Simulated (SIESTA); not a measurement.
Band structure of NbAu2 (P1, 3 atoms in the cell).

```xyz
3
Lattice="4.6765 0.0000 0.0000 -2.3382 4.0499 0.0000 0.0000 0.0000 2.7431" Properties=species:S:1:pos:R:3 pbc="T T T"
Nb     0.0047     0.0671    -0.0243
Au     2.3536     1.3001     1.3504
Au    -0.0200     2.6827     1.4170
```

Method: GGA PBEsol, numerical atomic orbitals DZP, PseudoDojo PBEsol standard norm-conserving potentials (rewritten from UPF to PSML) in SIESTA 5.4.2.

Settings: XC.functional = GGA; XC.authors = PBEsol; potentials = PseudoDojo PBEsol standard; PAO.BasisSize = DZP; PAO.EnergyShift = 0.005 Ry; MeshCutoff = 400 Ry; kgrid.MonkhorstPack = 5 5 7; OccupationFunction = FD; ElectronicTemperature = 1578.21 K; MaxSCFIterations = 150; SCF.Mixer.Method = Broyden; SCF.Mixer.Weight = 0.2; SCF.Mixer.History = 6; SCF.DM.Tolerance = 1.0E-04.

The starting cell comes from a database of computed structures (which also holds hypothetical and non-ambient phases and stackings), without a prior relaxation at this level. Its atoms were displaced at random from the sites of space group no. 191. Spin-orbit coupling is off. Spin polarisation is off. Values carry the incompleteness of an atom-centred basis.

Levels in eV from the Fermi level, bands 23 to 28:
| point | 23 | 24 | 25 | 26 | 27 | 28 |
|---|---|---|---|---|---|---|
| Γ | -3.33 | -2.53 | -2.20 | -2.12 | 2.60 | 2.62 |
| M | -3.16 | -2.92 | -2.36 | -0.68 | 0.45 | 0.60 |
| K | -3.65 | -3.08 | -3.04 | -2.05 | 0.42 | 0.48 |
| A | -1.98 | -0.11 | -0.08 | 0.35 | 1.46 | 1.52 |
| L | -2.38 | -1.14 | -0.90 | 0.49 | 0.96 | 1.20 |
| H | -1.13 | -1.11 | -0.84 | -0.81 | 1.43 | 2.73 |

Bands cross the Fermi level along this path, so the cell is metallic at this level.

Higher empty bands are left out: an atom-centred basis made for the valence describes them poorly.
